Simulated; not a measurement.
## BiP (model structure, Fm-3m, No. 225, 2 atoms in the cell): properties by level of theory

```tsv
level (code)	lattice parameter a (Å)	cohesive energy (eV/atom)	band gap (eV)
LDA	5.733	3.86	0.00
PBE	5.848	2.90	0.05
PBEsol	5.769	3.33	0.03
PBE-D3(BJ)	5.771	3.35	0.01
r²SCAN	5.820	2.70	0.00
r²SCAN+rVV10	5.797	2.94	0.00
```

Computed values are for a static lattice. Spin–orbit coupling is included only where a level's name says +SOC; with heavier elements it mostly lowers gaps and can invert bands. A gap of zero means that the bands touch or overlap; how far they overlap is not shown. The gaps of 0.01 to 0.05 eV are read on a finite k-mesh and are too small to tell from zero, so they neither show a semiconductor nor rank the levels.  Each level is taken at its own relaxed cell. Cutoffs differ between the levels. The program's density-functional and Hartree–Fock values are scalar-relativistic unless marked +SOC, with PAW data made under PBE.

The program's density-functional and Hartree–Fock values are scalar-relativistic unless marked +SOC, with PAW data made under PBE.

Free atoms are spin-polarised, in the lowest state found; at levels without +SOC their spin–orbit coupling is left out.

Computed values are for the static lattice.

A model structure was made by putting elements into a prototype or built by hand; it is no filed structure, need not be a known phase, and can be a saddle point held by its symmetry.

The program is an electronic-structure code.
